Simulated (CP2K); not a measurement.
# A short convergence ladder for AlN (F-43m, 2 atoms in the cell)

```xyz
2
Lattice="3.1126 0.0000 0.0000 1.5563 2.6956 0.0000 1.5563 0.8985 2.5414" Properties=species:S:1:pos:R:3 pbc="T T T"
Al     0.0000     0.0000     0.0000
N      1.5563     0.8985     0.6354
```

Base method: PBEsol, GPW, DZVP-MOLOPT-SR-GTH basis, GTH-PBE potentials (GTH_POTENTIALS) (CP2K 2026.2).

Base settings: CUTOFF = 400 Ry; REL_CUTOFF = 50 Ry; SMEAR/METHOD = FERMI_DIRAC; ELECTRONIC_TEMPERATURE = 580.23 K; KPOINTS/SCHEME = MONKHORST-PACK 4 4 4; GAMMA_CENTERED = T; XC_FUNCTIONAL = PBE:PBESOL; Al/BASIS_SET = DZVP-MOLOPT-SR-GTH-q3; Al/POTENTIAL = GTH-PBE-q3; N/BASIS_SET = DZVP-MOLOPT-SR-GTH-q5.

**The size of the supercell around a displaced atom**

On AlN (F-43m, 4 atoms in the cell), and larger cells.

Steps: 2 x 1 x 1, 2 x 2 x 1, 2 x 2 x 2 and 3 x 2 x 2 supercells of the cell above, each with one N atom moved by 0.02 angstrom along a cubic axis of the crystal (not the z axis of the printed cell). The k-meshes are 2 4 4, 2 2 4, 2 2 2 and 2 2 2, so the last step also samples the first direction more densely.

Only quantities that move along the ladder and can be compared are tabulated.

```csv
atoms,largest change of a force by the displacement (eV/Å)
4,0.3212
8,0.3747
16,0.3620
24,0.3826
```

Smallest size that holds the largest change of a force by the displacement within 0.005 eV/Å: not settled: the last two steps still differ by 0.021 eV/Å, over half the tolerance, so the ladder does not show it.

On the base run: the starting cell has typed, rounded lattice constants, without a prior relaxation at this level. Its lattice was rescaled by up to half a per cent. Values carry the incompleteness of an atom-centred basis. The potentials were made for another functional than the one used.
